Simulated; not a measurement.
**Hypothetical P6_3/mmc PtSe2: pressure series**

Consider PtSe2 in the 2H-MoS2 type structure (space group P6_3/mmc, No. 194; a = 3.571 Å, c = 10.964 Å; a hypothetical phase, not in the database extracts checked; layered, stacked along the Cartesian z axis).

Cell and atoms are relaxed at each pressure.

The values are results of DFT with PBE-D3(BJ), PAW potentials and a 420 eV plane-wave cutoff, no spin-orbit coupling, earlier PAW set, not measurements.

Two rows of this table had their results exchanged by mistake.

| pressure | volume per atom (Å³) | shortest distance (Å) | band gap |
|---|---|---|---|
| pressure −2 GPa | 21.08 | 2.571 | zero |
| pressure −1 GPa | 16.88 | 2.513 | zero |
| pressure 1.8 GPa | 19.60 | 2.556 | zero |
| pressure 4.2 GPa | 18.98 | 2.548 | zero |
| pressure 9 GPa | 18.05 | 2.535 | zero |
| pressure 18 GPa | 20.57 | 2.567 | zero |
| pressure 30 GPa | 15.83 | 2.488 | zero |
| pressure 45 GPa | 14.88 | 2.461 | zero |
| pressure 60 GPa | 14.15 | 2.441 | zero |

**Question.** Which two?

**Answer.** The rows for pressure −1 GPa and pressure 18 GPa: the volume has to fall steadily with pressure, so 20.57 Å³ belongs to pressure −1 GPa and 16.88 Å³ to pressure 18 GPa.

Load acts through the strain it causes; cell and atoms are relaxed under it. No phonon test of stability was made. No other phases were tried under pressure. All final runs are without spin polarisation. PtSe2 has a high density of states at the Fermi level and may be magnetic at this level.
